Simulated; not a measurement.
# How far PBE and r2SCAN part for Zr, uniaxial stress, 3 GPa compression along x

Base system: Zr in the hcp (Mg type) structure (space group P6_3/mmc, No. 194; a = 3.231 Å, c = 5.179 Å; relaxed with 0.1 eV smearing). Axes: x lies along a and z along c of the hexagonal cell.

(Cell as relaxed with PBE.)

Levels (PAW, earlier PAW set): PBE (420 eV, spin-orbit coupling left out); r2SCAN (500 eV, no spin-orbit coupling).

Each level relaxes its own structure.

```tsv
base	PBE	r2SCAN
volume per atom	23.41 Å³	23.51 Å³
lattice parameter a	3.231 Å	3.244 Å
band gap	zero	zero
```

Perturbation: uniaxial stress, 3 GPa compression along x, with the cell and atoms free to relax against it.

```tsv
quantity	PBE	r2SCAN
mean lateral Poisson ratio	0.31	…
secant Young's modulus along x	98 GPa	…
energy relative to the base (free energy F)	+6.6 meV/atom	…
```

Question: What does r2SCAN give?

Answer: 
- mean lateral Poisson ratio, r2SCAN: 0.30
- secant Young's modulus along x, r2SCAN: 110 GPa
- energy relative to the base (free energy F), r2SCAN: +5.8 meV/atom

PBE's secant Young's modulus along x lies 15.0 GPa below r2SCAN's; PBE's energy relative to the base lies 0.9 meV/atom above r2SCAN's. Neither level is exact; r2SCAN is the comparison here, not a measurement.

Load acts through the strain it causes; cell and atoms are relaxed under it. Beyond what the load breaks, stability against distortions was not tested. All final runs are without spin polarisation.
